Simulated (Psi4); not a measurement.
Psi4 1.11, PBE0/def2-svp: B(Cl)(OH)(SiMe3) (C[Si](C)(C)B(O)Cl), 17 atoms. The geometry is a generated start, not checked to be a minimum at this level.

| Item | Value |
|---|---|
| task | gradient |
| method | pbe0 |
| basis | def2-svp |
| memory | 7 GB |
| scf_type | df (default) |
| guess | auto, which took SAD (default) |
| diis_max_vecs | 10 (default) |
| scf_initial_accelerator | adiis (default) |
| e_convergence | 1e-08 (default) |
| d_convergence | 1e-08 (default) |
| basis functions (reference run) | 156 |
| grid points (reference run) | 3048994 |

```xyz
17

B      1.0405    -0.4143     1.5533
Cl     0.6012    -1.6925     2.6938
O      2.1153     0.3110     1.8276
H      2.6200     0.1254     2.6247
Si    -0.0588    -0.0271    -0.0665
C      0.9598     0.8331    -1.4383
C     -1.5247     1.1296     0.3788
C     -0.8270    -1.6023    -0.8356
H      0.3331     1.1164    -2.2781
H      1.4416     1.7314    -1.0683
H      1.7387     0.1791    -1.8196
H     -1.1780     2.0715     0.7938
H     -2.1780     0.6688     1.1134
H     -2.1234     1.3567    -0.4969
H     -1.4403    -2.1343    -0.1140
H     -0.0626    -2.2924    -1.1830
H     -1.4573    -1.3601    -1.6853
```

The reference run has dft_radial_points = 200, dft_spherical_points = 974, dft_pruning_scheme = none (default); it is not itself proven converged. Each setting ran once; only counts and results are compared.

Settings tried, all else as in the reference:
- dft_radial_points = 75 (default), dft_spherical_points = 302 (default)
- dft_radial_points = 75 (default), dft_spherical_points = 302 (default), dft_pruning_scheme = treutler
- dft_radial_points = 75 (default), dft_spherical_points = 434
- dft_radial_points = 35, dft_spherical_points = 110
- dft_radial_points = 150, dft_spherical_points = 770
- dft_radial_points = 99, dft_spherical_points = 590
- dft_radial_points = 99, dft_spherical_points = 590, dft_pruning_scheme = treutler
- dft_radial_points = 50, dft_spherical_points = 194
- dft_radial_points = 75 (default), dft_spherical_points = 302 (default), dft_pruning_scheme = robust
- dft_radial_points = 25, dft_spherical_points = 50

**Question.** Sort the settings: which keep to the reference within 1.0 meV/atom in energy, 10 meV/Å in forces (largest component), and which don't?

**Answer.** Within it: dft_radial_points = 150, dft_spherical_points = 770; dft_radial_points = 99, dft_spherical_points = 590; dft_radial_points = 75 (default), dft_spherical_points = 434; dft_radial_points = 75 (default), dft_spherical_points = 302 (default), dft_pruning_scheme = robust; dft_radial_points = 75 (default), dft_spherical_points = 302 (default); dft_radial_points = 75 (default), dft_spherical_points = 302 (default), dft_pruning_scheme = treutler; dft_radial_points = 99, dft_spherical_points = 590, dft_pruning_scheme = treutler. Outside: dft_radial_points = 50, dft_spherical_points = 194 (narrowly, and by its forces alone); dft_radial_points = 35, dft_spherical_points = 110; dft_radial_points = 25, dft_spherical_points = 50.

```tsv
setting	grid points	energy against the reference	difference in forces (largest component)
the reference	3048994	—	—
dft_radial_points = 150, dft_spherical_points = 770	1819217	under 0.001 meV/atom	0.049 meV/Å
dft_radial_points = 99, dft_spherical_points = 590	923468	under 0.001 meV/atom	0.22 meV/Å
dft_radial_points = 75 (default), dft_spherical_points = 434	517263	−0.0012 meV/atom	0.52 meV/Å
dft_radial_points = 75 (default), dft_spherical_points = 302 (default), dft_pruning_scheme = robust	245722	+0.0043 meV/atom	2.4 meV/Å
dft_radial_points = 75 (default), dft_spherical_points = 302 (default)	360188	+0.0042 meV/atom	2.4 meV/Å
dft_radial_points = 75 (default), dft_spherical_points = 302 (default), dft_pruning_scheme = treutler	196354	−0.080 meV/atom	3.6 meV/Å
dft_radial_points = 99, dft_spherical_points = 590, dft_pruning_scheme = treutler	475696	−0.090 meV/atom	5.9 meV/Å
dft_radial_points = 50, dft_spherical_points = 194	156857	+0.036 meV/atom	12 meV/Å
dft_radial_points = 35, dft_spherical_points = 110	62569	−2.0 meV/atom	65 meV/Å
dft_radial_points = 25, dft_spherical_points = 50	20408	+81 meV/atom	470 meV/Å
```

Total energies are compared; such shifts often cancel in part in energy differences. The gradients leave out the derivatives of the grid weights. Also tried and not ranked: dft_radial_points = 99, dft_spherical_points = 590, dft_pruning_scheme = robust (same energy as a listed run). The tolerance is a choice made for this comparison.
